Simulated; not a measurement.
Functionals compared on H on the 1x1 (0001) surface of TiB2 (cut with top plane Ti), one in a 2x2 cell, started at the site 'over B at depth 1.5 Å', in the program (plane waves, PAW). The structure was relaxed with PBE; the other rows are single points on it, each with its references at the same level. Cutoff 420 eV (500 eV for r2SCAN).

Model: 41-atom slab, 9.6 Å thick at the start under the adsorbate (thin: gaps and levels are the slab's own), 5x5x1 mesh, Fermi-Dirac 0.1 eV, dipole correction, 16 atoms held, the rest relaxed; held to the start's symmetry, so lower structures may exist; no spin, no spin-orbit, no U, no dispersion correction. At the end it is bonded to 3 Ti. In PBE it is, or lies within 0.03 eV of, the lowest of the starts that converged. These notes are the PBE run's. Adsorption energies are against ½ H2(g). A negative adsorption energy means that the adsorbate is more stable on the surface than in its reference.

```json
[
 {"functional": "PBE", "adsorption energy (eV)": "-1.21", "work function of the top face (eV)": "4.51", "change of the work function (eV)": "-0.15", "rough cost of the single point": "–"},
 {"functional": "RPBE", "adsorption energy (eV)": "[?]", "work function of the top face (eV)": "[?]", "change of the work function (eV)": "[?]", "rough cost of the single point": "around 90 core-seconds (rough)"},
 {"functional": "r2SCAN", "adsorption energy (eV)": "-1.34", "work function of the top face (eV)": "4.60", "change of the work function (eV)": "-0.18", "rough cost of the single point": "around 3 core-minutes (rough)"}
]
```

**Question.** Some entries are withheld; supply them.

**Answer.** 
- RPBE, adsorption energy (eV): -1.09
- RPBE, work function of the top face (eV): 4.38
- RPBE, change of the work function (eV): -0.17

The program is a code for electronic structure.
